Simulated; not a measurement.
Surface energy of the (11-21) surface of MoP in its 1x1 cell (cut with top plane Mo, bottom plane P), outermost plane spacing 0.72 Å in the ideal cut, worked from total energies, which count from the potentials' own zero.

These are RPBE, at the PBE geometry (plane waves to 420 eV, PAW) values and carry that method's errors.

Model: 16-atom slab, Mo8P8, 10.8 Å thick at the start, 9x9x1 mesh, Fermi-Dirac 0.1 eV, dipole correction, single point; no symmetry held, on the structure that PBE left; no spin, no spin-orbit, no U.

| quantity | value |
|---|---|
| slab, Mo8P8 | -45780.5320 eV |
| bulk cell, MoP, on the slab's in-plane mesh | -5723.2385 eV |
| area of one face | 20.109 Å² |

Question: What surface energy follows, as the mean over the slab's two faces?

Answer: the slab holds N = 8 bulk cells, so E(slab) − N·E(bulk) = 5.376 eV. Divided by 2A = 40.22 Å² this is 133.7 meV/Å², and with 1 eV/Å² = 16.02 J/m², γ = 2.14 J/m².
